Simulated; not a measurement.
# Generalised stacking-fault line: AlN (wurtzite), pyramidal I {10-11} plane, cut in the gap of 1.08 Å between Al and N layers, slip along 1/3<11-20>

Calculation: PBE (plane waves to 420 eV, PAW).

One fault in a tilted periodic cell of 24 layers (14.310 Å high, held); atoms relax along the normal alone, which with the held height raises the peaks somewhat. Slip vector 3.130 Å long. k-points: Γ-centred 9×5×2 mesh; occupations: Fermi-Dirac, 0.050 eV; spin polarisation not allowed. Spin-orbit coupling is left out.

```json
[
 {"fraction of slip": "0.000", "γ (mJ/m²)": "0"},
 {"fraction of slip": "0.083", "γ (mJ/m²)": "412"},
 {"fraction of slip": "0.167", "γ (mJ/m²)": "1225"},
 {"fraction of slip": "0.250", "γ (mJ/m²)": "2030"},
 {"fraction of slip": "0.333", "γ (mJ/m²)": "2702"},
 {"fraction of slip": "0.417", "γ (mJ/m²)": "3158"},
 {"fraction of slip": "0.500", "γ (mJ/m²)": "3322"},
 {"fraction of slip": "0.583", "γ (mJ/m²)": "3158"},
 {"fraction of slip": "0.667", "γ (mJ/m²)": "2702"},
 {"fraction of slip": "0.750", "γ (mJ/m²)": "2030"},
 {"fraction of slip": "0.833", "γ (mJ/m²)": "1226"},
 {"fraction of slip": "0.917", "γ (mJ/m²)": "412"}
]
```

* **highest fault energy on the line**: 3320 mJ/m² at 0.50 of the slip
* **inner minima (faults that can rest on this line)**: none on the points computed
* **steepest rise (ideal shear stress of rigid slip, from neighbouring points)**: 31 GPa
* **pressure of the held cell at the peak**: 4.15 GPa
